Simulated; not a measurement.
Starting geometry of a relaxation of a model of amorphous Zr20O41Be, as a machine-learned potential (CHGNet) left it. It is a model cell: composition and starting density were chosen by hand, and all elements were melted together.

```
BeZr20O41
1.0
    9.24004     0.00000     0.00000
    0.00000     9.24004     0.00000
    0.00000     0.00000     9.24004
Zr O Be
20 41 1
Cartesian
  8.02191   4.46720   0.42619
  8.51340   8.31117   2.99332
  3.11875   7.18872   3.65424
  1.52644   6.93587   6.42293
  1.46973   7.72313   0.50331
  5.95116   1.75046   8.43643
  0.79706   5.06138   3.02406
  4.44204   5.34052   7.35137
  1.07982   1.02829   4.91784
  4.02664   0.70560   1.94293
  7.16291   2.37998   2.86267
  9.07923   1.06610   7.92674
  6.40974   5.70169   4.05374
  4.54489   8.55775   6.12810
  5.49694   7.26092   0.66397
  4.35781   4.04912   1.82670
  1.11889   1.95309   1.74845
  2.89747   2.53893   7.95739
  7.47030   7.26155   7.11633
  8.33768   3.90244   5.96006
  8.35064   6.14232   3.62046
  5.02264   2.36290   2.85527
  0.59446   3.58068   4.60364
  2.58080   6.99022   8.15480
  7.07528   2.32618   0.81125
  2.39217   1.22298   3.23544
  1.68320   1.30802   6.90016
  6.47924   5.45421   6.20926
  3.60983   7.68618   1.59038
  6.95186   3.68653   4.48022
  7.76573   3.31159   7.91320
  4.40639   5.55694   3.33809
  8.65082   1.79437   6.05988
  1.77868   5.93886   4.60109
  6.91139   0.43361   3.39520
  0.24546   8.18480   7.76356
  9.12149   9.08316   1.04706
  6.49931   4.58311   1.99993
  0.03220   8.47983   4.92021
  0.42366   5.72705   0.88451
  6.38822   7.80063   5.20744
  4.97729   3.34327   7.46055
  7.15916   0.22205   7.65435
  5.48341   0.07763   0.60100
  0.89986   2.59335   9.00302
  7.24562   6.34065   8.99145
  1.29600   7.41735   2.60747
  4.12724   2.40066   0.46340
  9.08236   1.25969   3.21082
  8.89442   3.51623   2.08315
  5.34551   7.41628   7.74272
  4.50114   8.80931   3.86470
  3.83212   6.61157   5.79212
  2.61688   4.38295   7.21556
  2.32288   3.80764   2.13394
  4.29486   0.90364   7.32055
  6.46439   7.40345   2.56825
  2.35915   0.52077   0.63130
  2.49795   8.57904   5.37561
  9.00806   5.83314   6.65259
  4.54873   5.39851   0.21275
  6.02344   8.49224   3.75394
```

Computed with PBE, scalar-relativistic without spin-orbit coupling (plane waves to 420 eV, PAW). Sampling: the zone centre alone; Fermi-Dirac width 0.02 eV; no spin polarisation. The cell may change its shape at fixed volume.

Bonds are counted up to Zr-Zr 3.41 Å, Zr-O 2.58 Å, Zr-Be 2.76 Å, O-O 1.58 Å, O-Be 1.94 Å, Be-Be 2.11 Å. Two cations that share two anions don't count as bonded, nor two that share one unless they lie closer than Zr-Zr 3.32 Å, Zr-Be 2.69 Å, Be-Be 2.05 Å.

Task: What does the relaxation do?

Result: The energy falls by 33 meV/atom in 26 steps, and the largest force component goes from 0.44 to 0.019 eV/Å. The calculation finished and met its thresholds. Stress components of up to 2.3 GPa stay. Mean coordination at one set of cut-offs (metal atoms count anions alone where O, N, F or Cl are present): Zr 6.45 to 6.45, O 3.24 to 3.24, Be 4.00 to 4.00.

Task: How do the atoms move (Å, apart from the cell's own change and a common shift)?

Result: 
```tsv
atom	dx	dy	dz
O55	0.36	0.86	0.36
O42	0.78	0.00	0.23
O53	0.58	-0.41	-0.39
O54	0.55	-0.47	-0.01
O31	0.60	0.37	-0.04
O32	0.42	0.28	-0.48
O25	0.42	-0.41	-0.32
Zr4	-0.33	0.38	-0.02
Zr17	-0.30	-0.37	-0.14
O38	-0.01	-0.24	-0.39
O36	-0.38	0.22	0.03
Zr18	-0.23	-0.38	0.07
Zr9	-0.18	0.40	-0.06
Zr12	-0.35	0.25	-0.08
Zr8	0.28	-0.25	-0.06
O37	0.17	-0.18	0.25
O24	-0.31	0.05	-0.14
Zr6	-0.21	-0.21	0.18
O26	-0.21	0.23	-0.13
Zr15	-0.03	-0.22	0.25
Zr3	0.01	-0.32	0.08
O59	0.23	-0.23	0.01
O27	-0.27	-0.11	-0.09
O43	-0.24	0.07	-0.15
O33	-0.24	0.13	-0.09
O44	-0.16	-0.16	0.16
Zr5	0.16	-0.16	0.16
O34	-0.01	-0.02	0.28
O47	-0.01	-0.13	0.22
O21	-0.02	-0.03	0.25
Zr20	-0.10	0.22	-0.06
O60	-0.10	0.21	-0.04
Zr10	-0.21	-0.07	0.08
O48	-0.22	-0.02	-0.01
Zr1	0.17	0.13	0.00
O39	0.11	0.17	0.07
Zr2	0.01	-0.01	0.21
O22	0.03	-0.07	-0.20
Zr13	-0.10	0.14	0.11
O29	-0.19	-0.05	0.05
O30	-0.02	0.09	-0.17
O57	0.19	0.00	0.04
Zr11	-0.04	0.05	-0.18
Zr14	-0.04	-0.18	-0.01
O49	-0.16	0.06	0.06
Zr19	-0.10	0.11	0.10
O51	-0.14	-0.10	0.00
O28	0.15	0.03	0.08
O46	-0.07	0.12	0.10
Be62	-0.05	0.11	-0.07
Zr7	-0.02	0.06	0.12
O52	-0.03	-0.05	-0.11
O41	-0.03	0.11	0.00
O61	-0.06	-0.03	-0.09
O40	-0.01	0.10	0.04
O58	-0.03	-0.08	-0.06
O45	-0.01	-0.08	0.04
O56	-0.07	-0.03	-0.02
O23	0.02	0.02	0.08
O35	-0.02	0.07	-0.01
Zr16	0.02	0.01	-0.07
O50	0.06	0.04	0.01
```
